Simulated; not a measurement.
Base system: GaN in the zinc blende structure (space group F-43m, No. 216; a = 4.498 Å).

Structures relaxed with r2SCAN, no SOC.

Base:

Simulated powder pattern, Co Kα, λ = 1.79026 Å (kinematic, ideal powder, no thermal factors, no anomalous dispersion; the 10 strongest lines at most, above 2 %, up to 2θ = 90°):

```
2θ (°)  I/Imax (%)    hkl
------  ----------  -----
40.33          100  (111)
46.91           32  (200)
68.51           41  (220)
82.61           38  (311)
87.16          8.3  (222)
```

The change: Al replaces 25.0 % of the Ga, ordered in a cell of 8 atoms (starting symmetry Cm) and fully relaxed.

Starting cell:

```xyz
8
Lattice="0.0000 -2.2333 -2.2333 -2.2333 -2.2333 4.4666 -4.4666 2.2333 -2.2333" Properties=species:S:1:pos:R:3 pbc="T T T"
N     -3.3499    -1.1166     1.1166
N     -5.5832    -1.1166    -1.1166
N     -3.3499     1.1166    -1.1166
N     -1.1166    -1.1166    -1.1166
Ga     0.0000     0.0000     0.0000
Ga    -2.2333     0.0000    -2.2333
Al    -2.2333    -2.2333     0.0000
Ga    -4.4666     0.0000     0.0000
```

After the change:

Simulated powder pattern, Co Kα, λ = 1.79026 Å (kinematic, ideal powder, no thermal factors, no anomalous dispersion; the 10 strongest lines at most, above 2 %, up to 2θ = 90°):

```json
[
 {"2θ (°)": "19.14", "I/Imax (%)": "4.3", "hkl": "(001)"},
 {"2θ (°)": "19.99", "I/Imax (%)": "4.4", "hkl": "(200)"},
 {"2θ (°)": "40.63", "I/Imax (%)": "100", "hkl": "(111)"},
 {"2θ (°)": "47.25", "I/Imax (%)": "20", "hkl": "(3 1 -1)"},
 {"2θ (°)": "47.30", "I/Imax (%)": "9.8", "hkl": "(202)"},
 {"2θ (°)": "69.05", "I/Imax (%)": "14", "hkl": "(020)"},
 {"2θ (°)": "69.09", "I/Imax (%)": "28", "hkl": "(1 1 -3)"},
 {"2θ (°)": "83.31", "I/Imax (%)": "25", "hkl": "(5 1 -3)"},
 {"2θ (°)": "83.38", "I/Imax (%)": "12", "hkl": "(004)"},
 {"2θ (°)": "87.96", "I/Imax (%)": "7.7", "hkl": "(800)"}
]
```

The indices refer to each structure's own conventional cell; one index is shown for lines that coincide. The space group is now Cm (No. 8).

Each cell is one ordered arrangement of few atoms, which overstates ordering effects compared with a random alloy. Stability against distortions was not tested. This is not the structure that GaN has at room temperature and ambient pressure.
